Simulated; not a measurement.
# ZnSe under a change: uniaxial strain ε_zz = −1.25 %

The reference is ZnSe in the zinc blende structure (space group F-43m, No. 216; a = 5.733 Å). Axes: x, y, z lie along the cube axes.

Now apply this change: the cell is compressed by 1.25 % along z with no lateral relaxation; the atoms relax in the strained cell.

Calculations: plane-wave PAW DFT at the PBE level (unnamed code 420 eV), spin-orbit coupling left out. Settings: 10×10×10 k-points, 0.05 eV Fermi–Dirac smearing.

| quantity | base | changed | shift |
|---|---|---|---|
| volume per atom | 23.55 Å³ | 23.26 Å³ | -0.29 Å³ |
| space group | F-43m (No. 216) | I-4m2 (No. 119) | – |
| energy relative to the base (free energy F) | 0 meV/atom | +0.9 meV/atom | +0.9 meV/atom |
| band gap | 1.15 eV | 1.17 eV | +0.02 eV |
| gap character | direct at Γ | direct at Γ | – |
| electron mass | 0.090 mₑ (at Γ) | 0.092 mₑ (at Γ) | – |
| valence-band top at Γ (three highest levels, from the VBM) | 0.00, 0.00, 0.00 eV | 0.00, -0.04, -0.04 eV | – |
| valley order (the lowest conduction-band minima on the path, energy above the VBM, named in the base's zone) | Γ 1.15 eV; L along ⟨111⟩ 2.49 eV | Γ 1.17 eV; L along [1-11] 2.48 eV | – |
| stress (xx, yy, zz, yz, xz, xy; compression positive) | – | (0.58, 0.58, 1.01, 0.00, 0.00, 0.00) GPa | – |

Cost of the whole job for the changed cell (relaxation, final SCF and bands): around 25 core-seconds (rough).

Effective masses come from finite differences of ±0.01 Å⁻¹. No phonon test of stability was made. Labels are those of the standard path for the cell's own space group.
